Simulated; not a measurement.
## Energy of hypothetical fluorite-type YSi2 (space group No. 225) less that of AlB2-type YSi2, by level of theory

No measured value is used here.

| level (code) | value (meV/atom) |
|---|---|
| PBE | ? |
| PBEsol | 771 |
| PBE-D3(BJ) | 804 |

Problem. Fill in the missing entries.

Solution. 
- PBE, value (meV/atom): 723

Each level is taken at its own relaxed cell. The program's density-functional and Hartree–Fock values are scalar-relativistic unless marked +SOC, with PAW data made under PBE.
